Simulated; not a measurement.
Start of a relaxation of CaF2-ML on CaF2-ML (facing atoms over hollows or bridges; CaF2-ML a predicted or substrate-bound sheet, here free):

```yaml
crystal:
  lattice:
    - [3.59184, 0.00000, 0.00000]
    - [-1.79592, 3.11062, 0.00000]
    - [0.00000, 0.00000, 24.90000]
  atoms:
    - { symbol: F, position: [0.66667, 0.33333, 0.36145] }
    - { symbol: Ca, position: [0.00000, 0.00000, 0.39960] }
    - { symbol: F, position: [0.33333, 0.66667, 0.43775] }
    - { symbol: F, position: [0.00000, 0.00000, 0.56225] }
    - { symbol: Ca, position: [0.33333, 0.66667, 0.60040] }
    - { symbol: F, position: [0.66667, 0.33333, 0.63855] }
```

Method: PBE+D3(BJ) (plane waves to 420 eV, PAW). Spin–orbit coupling is left out. Its k-point mesh 9×9×1, Fermi–Dirac width 0.01 eV. A dipole correction is on.

Held fixed: the whole cell; free forces relaxed under 0.012 eV/Å.

Question: What does it relax into, and how much energy is released?

Answer: The energy falls by 0.305 eV, and the end has space group P-3m1, which the start had and the run cannot lower; the largest move of an atom within the cell is 0.763 Å (Ca2).

```yaml
crystal:
  lattice:
    - [3.59184, 0.00000, 0.00000]
    - [-1.79592, 3.11062, 0.00000]
    - [0.00000, 0.00000, 24.90000]
  atoms:
    - { symbol: F, position: [0.66667, 0.33333, 0.39173] }
    - { symbol: Ca, position: [0.00000, 0.00000, 0.43025] }
    - { symbol: F, position: [0.33333, 0.66667, 0.46722] }
    - { symbol: F, position: [0.00000, 0.00000, 0.53278] }
    - { symbol: Ca, position: [0.33333, 0.66667, 0.56975] }
    - { symbol: F, position: [0.66667, 0.33333, 0.60827] }
```
